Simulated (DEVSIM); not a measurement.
System: TiN/ZrO2/SiO2/n-Si capacitor, at 400 K.

```
layer (left to right)  material  thickness (nm)  Nd (cm⁻³)
---------------------  --------  --------------  ---------
1                          ZrO2            8.30          -
2                          SiO2            1.20          -
3                            Si            3100     3.5e16
```

Metal gate on the left, work function 4.7 eV. Fixed charge at the semiconductor interface -1.7e10 cm⁻² (in units of +e); interface traps 1e12 cm⁻² eV⁻¹, uniform in energy, neutral level at 0.3 of the gap above the valence band.

Constants are typed, rounded textbook-type inputs, not results; the design itself was drawn at random and stands for no fabricated device. Values at 300 K; Nc and Nv go as T^1.5, mobilities as T to minus their exponent, the gap by Varshni's rule with the affinity fixed.

| parameter | ZrO2 | SiO2 | Si |
|---|---|---|---|
| gap (eV) | 5.7 | 9 | 1.124 |
| affinity (eV) | 2.6 | 0.9 | 4.05 |
| permittivity | 25 | 3.9 | 11.7 |
| Nc (cm⁻³) | - | - | 2.86e19 |
| Nv (cm⁻³) | - | - | 3.1e19 |
| Varshni α (eV/K) | - | - | 0.000473 |
| Varshni β (K) | - | - | 636 |

Simulated with DEVSIM: 1D Poisson equation in equilibrium, Boltzmann statistics, complete ionisation; no quantum confinement or tunnelling. Metal contacts follow the ideal Schottky-Mott rule: no Fermi-level pinning, no interface dipoles.

Problem. Tabulate band edges, carrier densities and field at -0.1 V on the gate.

Solution. Energies count from the Fermi level of the right contact; mesh points crowd at the junctions.

```tsv
x (μm)	Ec (eV)	Ev (eV)	n (cm⁻³)	p (cm⁻³)	field (V/cm)
0.000	2.200	-3.500	< 1e2	< 1e2	-26000
0.001358	2.196	-3.504	< 1e2	< 1e2	-26000
0.003845	2.190	-3.510	< 1e2	< 1e2	-26000
0.006538	2.183	-3.517	< 1e2	< 1e2	-26000
0.008379	3.877	-5.123	< 1e2	< 1e2	-170000
0.009031	3.866	-5.134	< 1e2	< 1e2	-170000
0.009968	0.705	-0.392	5.8e10	5.6e14	-68000
0.01332	0.682	-0.414	1.1e11	2.9e14	-66000
0.01996	0.640	-0.457	3.8e11	8.4e13	-62000
0.03544	0.550	-0.547	5.2e12	6.2e12	-54000
0.07155	0.390	-0.706	5.4e14	6.0e10	-35000
0.2017	0.248	-0.849	3.3e16	9.7e8	-640
0.4593	0.246	-0.850	3.5e16	9.2e8	≈ 0
1.060	0.246	-0.850	3.5e16	9.2e8	≈ 0
2.374	0.246	-0.850	3.5e16	9.2e8	≈ 0
2.795	0.246	-0.850	3.5e16	9.2e8	≈ 0
2.975	0.246	-0.850	3.5e16	9.2e8	≈ 0
3.053	0.246	-0.850	3.5e16	9.2e8	≈ 0
3.092	0.246	-0.850	3.5e16	9.2e8	≈ 0
3.103	0.246	-0.850	3.5e16	9.2e8	≈ 0
3.107	0.246	-0.850	3.5e16	9.2e8	≈ 0
3.110	0.246	-0.850	3.5e16	9.2e8	≈ 0
```
